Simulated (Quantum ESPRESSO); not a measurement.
**How far to go with the SCF threshold: MgO (I4mm, 2 atoms in the cell)**

```
CELL_PARAMETERS angstrom
      1.48399    -1.48399     2.09869
      1.48399     1.48399     2.09869
     -1.48399    -1.48399     2.09869
ATOMIC_POSITIONS crystal
  Mg 0.02382 0.98809 0.98809
  O  0.00000 0.50000 0.50000
```

Level of theory: PBE, SSSP 1.1.2 precision (PBE) pseudopotentials (plane waves; Quantum ESPRESSO 7.5).

Base settings: ecutwfc = 65 Ry; ecutrho = 520 Ry; occupations = smearing; smearing = fermi-dirac; degauss = 0.00147 Ry; potentials = {Mg: mg_pbe_v1.4.uspp.F.UPF, O: O.pbe-n-kjpaw_psl.0.1.UPF}; K_POINTS = automatic 8 8 8 0 0 0; conv_thr = 1e-08 Ry; mixing_beta = 0.3.

The mesh stays at the base's, so the ladder's end is converged at best in this setting alone.

Only quantities that move along the ladder and can be compared are tabulated.

The count of work is k-points × plane waves × bands × iterations; it is no time. 

The starting cell has typed, rounded lattice constants, without a prior relaxation at this level. Its lattice was rescaled by up to half a per cent. One atom was moved a little off its site on purpose. In the base run, with a pressure of about 6 GPa the cell is away from its equilibrium volume at this level.

```tsv
conv_thr	free energy less the last step's (meV/atom)	pressure (GPa)	largest difference of a force vector from the last step's (eV/Å)	gap on the mesh (eV)	count of work / last
0.0073 Ry	0.89	19.94	0.030	4.858	0.27
0.00073 Ry	0.89	19.94	0.030	4.858	0.27
7.3e-05 Ry	0.09	6.49	0.012	4.822	0.40
7.3e-06 Ry	0.00	6.38	0.003	4.839	0.53
7.3e-07 Ry	0.00	6.38	0.003	4.839	0.53
7.3e-08 Ry	0.00	6.38	0.003	4.839	0.53
1e-08 Ry	0.00	6.42	0.000	4.839	0.60
7.3e-09 Ry	0.00	6.42	0.000	4.839	0.60
7.3e-10 Ry	0.00	6.39	0.000	4.839	0.73
7.3e-12 Ry	0.00	6.38	0.000	4.839	0.80
7.3e-14 Ry	0.00	6.38	0.000	4.839	1.0
```

Coarsest conv_thr that holds the pressure within 0.5 GPa of the last step, with all finer ones: 7.3e-05 Ry, at 0.40 of the last step's count of work; the step before is off by 14 GPa.

Coarsest conv_thr that holds the forces within 0.01 eV/Å of the last step, with all finer ones: 7.3e-06 Ry; the step before is off by 0.012 eV/Å.

Coarsest conv_thr that holds the free energy within 0.5 meV/atom of the last step, with all finer ones: 7.3e-05 Ry, at 0.40 of the last step's count of work; the step before is off by 0.89 meV/atom.

Two neighbours can agree and both be off: 0.0073 Ry and 0.00073 Ry differ by 0.00 GPa in the pressure, yet lie about 14 GPa from the last step.
